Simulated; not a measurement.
The reference is ZrSe2 in the CdI2 type structure (space group P-3m1, No. 164; a = 3.6598 Å, c = 5.8412 Å; layered, stacked along the Cartesian z axis; relaxed with 0.1 eV smearing). Axes: x lies along a and z along c of the hexagonal cell.

Computed with PBEsol-D3(BJ) (PAW; 420 eV plane waves; no spin-orbit coupling).

One thing is altered: uniaxial strain ε_zz = +2.00 %, all other strain components held at zero, atoms relaxed at fixed cell.

Problem. Predict the stress tensor and what it implies for the stiffness.

Solution. Stress of the strained cell less that of the base (GPa, compression positive):
```
   -0.3     0.0     0.0
    0.0    -0.3     0.0
    0.0     0.0    -1.4
```

Then −Δσ_ii/ε with ε = 0.0200 gives secant stiffness values (nonlinear terms included at this strain): C33 ≈ 69 GPa, C13 ≈ 13 GPa and C23 ≈ 13 GPa.

At this level the unstrained cell is a semimetal, its bands overlapping by 0.39 eV, and its lattice is shorter than measured along both a and c. Real ZrSe2 is a semiconductor, so these stiffness values belong to the contracted, semimetallic state. Stability against distortions was not tested. All final runs are without spin polarisation.
